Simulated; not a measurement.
**Worked sum: energy of the reaction between neutral defects in Al (fcc, Fm-3m)**

Consider the energy of the reaction between neutral defects in Al (fcc, Fm-3m). Reaction: cell B → cell A + Al (fcc). Negative: the products are lower in energy.

A: a supercell of 64 sites of Al (fcc, Fm-3m) with one empty Al site amid 11 Al and the Sn; Sn on an Al site (11 Al at 2.85–3.16 Å); the closest two of these centres are 2.6 Å apart; spin state with PBE: run without spin.

B: a supercell of 64 sites of Al (fcc, Fm-3m) with Sn on an Al site (12 Al at 2.94 Å); spin state with PBE: run without spin.

Setting: static, neutral cells (PAW) whose structures rest at the PBE level. The program runs with its default PAW set. Other levels take these structures. The lattices are those relaxed with PBE, so at other levels the solids can be strained, which adds to the spread. Larger cells are relaxed from a start prepared with the learned potential CHGNet, on a coarser mesh till forces fall under 0.03 eV/Å, which some starts already meet. A dispersion term (D3(BJ), or D4 for r2SCAN) was computed beside these levels and is taken off wherever the name lacks it. The runs are scalar-relativistic, without spin-orbit coupling. Cell A has symmetry Imm2 and got no random move, so less symmetric positions, which may lie lower, weren't tried. Cell B has symmetry Fm-3m and got no random move, so less symmetric positions, which may lie lower, weren't tried.

Total energies of the cells in eV, at zero smearing width. They compare only within one column; the weights balance every element.

```
cell                atoms  weight        r2SCAN        PBEsol
------------------  -----  ------  ------------  ------------
A: Al:Sn_Al + V_Al     63      +1  -39542.57918  -38470.77658
B: Al:Sn_Al            64      −1  -40083.48874  -38995.85998
Al (fcc)               64   +1/64  -34586.24625  -33571.31442
```

r2SCAN: (-39542.57918) − (-40083.48874) + 1/64 × (-34586.24625) = 0.499 eV.

PBEsol: (-38470.77658) − (-38995.85998) + 1/64 × (-33571.31442) = 0.532 eV.

What follows from the r2SCAN value: Per mole of the reaction as written, 0.499 eV × 96.485 = 48.1 kJ.
